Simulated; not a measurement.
Consider this model of amorphous Ti16Si32.

```
TiSi2
1.0
    9.13773     0.54721    -0.33143
    0.54721     8.64387    -0.01362
   -0.33143    -0.01362     9.27494
Ti Si
16 32
Direct
  0.65422   0.30999   0.67199
  0.15447   0.65935   0.03616
  0.19115   0.03949   0.65903
  0.09956   0.00285   0.13795
  0.97918   0.16438   0.85852
  0.19547   0.28922   0.16550
  0.54162   0.79760   0.33439
  0.82416   0.92000   0.00413
  0.91964   0.53461   0.80187
  0.68445   0.48818   0.18858
  0.94750   0.73180   0.30910
  0.45201   0.33811   0.98015
  0.27361   0.68033   0.52513
  0.79747   0.55318   0.50339
  0.51240   0.98185   0.85574
  0.33486   0.33040   0.47969
  0.83519   0.02422   0.27677
  0.77409   0.02321   0.72213
  0.48466   0.82109   0.61571
  0.91702   0.34574   0.05519
  0.00530   0.73389   0.60552
  0.35755   0.06163   0.30386
  0.10454   0.19051   0.40369
  0.04024   0.86849   0.83401
  0.95673   0.42849   0.29751
  0.70521   0.74736   0.76801
  0.48835   0.30567   0.25617
  0.35209   0.86125   0.03871
  0.09420   0.92423   0.42906
  0.17416   0.40056   0.88478
  0.52406   0.07825   0.54729
  0.26225   0.79148   0.27601
  0.41297   0.50909   0.73174
  0.87505   0.63237   0.05967
  0.25983   0.11938   0.94042
  0.76646   0.86884   0.49799
  0.19282   0.53643   0.30074
  0.58141   0.05086   0.13145
  0.74435   0.26684   0.39465
  0.71526   0.20790   0.94974
  0.94035   0.27663   0.60930
  0.11818   0.47007   0.61430
  0.41669   0.58973   0.14196
  0.37115   0.23473   0.73353
  0.65146   0.50855   0.89421
  0.52831   0.51770   0.45001
  0.29692   0.77575   0.79347
  0.61774   0.76082   0.05899
```

Level of theory: PBE, scalar-relativistic without spin-orbit coupling (plane waves to 420 eV, PAW). Neutral PBE cell, which sets geometry, pressure and energy: sampling: a 2×2×2 Γ-centred mesh; Fermi-Dirac width 0.1 eV; no spin polarisation.

The cell was made by melting and quenching with the CHGNet potential and then relaxed with DFT. The hot cell started wider than the set density and was brought back towards it in steps. It is the lowest in DFT energy of 2 quenches. It is a model cell: composition and starting density were chosen by hand, and all elements were melted together. No dispersion term was used. The quench was far faster than any real one, so the model tends to hold more defects than a real film. One small periodic cell is one sample of the glass; other quenches scatter about these values. Volume and shape were free in the relaxation.

### Question
Give the pressure, the energy against reference phases and the spacing of the highest filled and lowest empty levels.

### Answer

The pressure on a 2×2×2 Γ-centred mesh comes out as 0.16 GPa. The largest force and stress component on that mesh (the relaxation ran on one k-point at (1/4, 1/4, 1/4)) comes out as 0.31 eV/Å and 0.8 GPa and the energy relative to TiSi2 (Fddd) (lowest mix at this level among the phases computed, not always the ambient ones) comes out as 0.301 eV/atom. The gap on a 2×2×2 Γ-centred mesh (PBE) comes out as within the smearing (under twice its width).

Bonds are counted up to Ti-Ti 3.94 Å, Ti-Si 3.36 Å, Si-Si 2.74 Å.
